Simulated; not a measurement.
Cost and result by functional for the surface energy of the (10-11) surface of Ti3Al in its 1x1 cell (cut with top plane 2 Ti, bottom plane 2 Ti), outermost plane spacing 1.12 Å in the ideal cut, in the program (plane waves, PAW). Single points on the PBE structure, on one kind of machine; costs are rough ratios of the slab run's core time (references not counted) to the cheapest single point. r2SCAN's cost holds its higher cutoff (500 against 420 eV). Differences are taken against r2SCAN for comparison alone: no measured value is at hand, so the table doesn't rank accuracy.

Set-up: 32 atoms, Al8Ti24, 13.1 Å thick at the start; mesh 7x6x1; 0.1 eV smearing; dipole correction on; all atoms relaxed; held to the part of the start's symmetry that mesh and held atoms allow; no spin, no spin-orbit, no U. These notes are the PBE run's.

| functional | relative cost | surface energy (J/m²) | less r2SCAN (J/m²) |
|---|---|---|---|
| LDA | 1 | 2.45 | 0.06 |
| PBEsol | 1 | 2.39 | 0.00 |
| RPBE | 1 | 2.06 | -0.33 |
| r2SCAN | 2 | 2.39 | 0.00 |
| PBE (the relaxed run's value) | – | 2.20 | -0.19 |

The values span 0.39 J/m², while the single points' costs differ by a factor of roughly 2. Differences are of unrounded values.

The program is a quantum-chemistry and plane-wave code.
